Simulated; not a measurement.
Consider HfS₂ in the CdI2 type structure (space group P-3m1, No. 164; a = 3.6057 Å, c = 5.7676 Å; layered, stacked along the Cartesian z axis). Axes: x lies along a and z along c of the hexagonal cell.

Calculations: PBE-D3(BJ)/PAW, scalar-relativistic without spin-orbit coupling.

Base values:

| Item | Value |
|---|---|
| Band gap | 0.85 eV |
| Pressure | 0.0 kbar |

It is then changed as follows: uniaxial strain ε_xx = −3.00 %, all other strain components held at zero, atoms relaxed at fixed cell.

### Question
Predict the new hole mass.

### Answer
The hole mass comes out as 0.16 mₑ along x, 0.42 mₑ along y, 2.6 mₑ along z (at Γ).

### Question
What happens to the valence-band top at Γ?

### Answer
The valence-band top at Γ (three highest levels, from the VBM) comes out as 0.00, -0.03, -0.20 eV.

### Question
What does the calculation give for the band gap after the change?

### Answer
The band gap falls by 0.22 eV (0.85 eV → 0.63 eV).

### Question
Estimate the effect on the pressure.

### Answer
The pressure (mean of the normal stresses, compression positive) goes from zero to 19.5 kbar.

Spin-orbit coupling, missing from the scalar runs, can matter with Hf. Effective masses come from finite differences of ±0.01 Å⁻¹. No phonon test of stability was made.
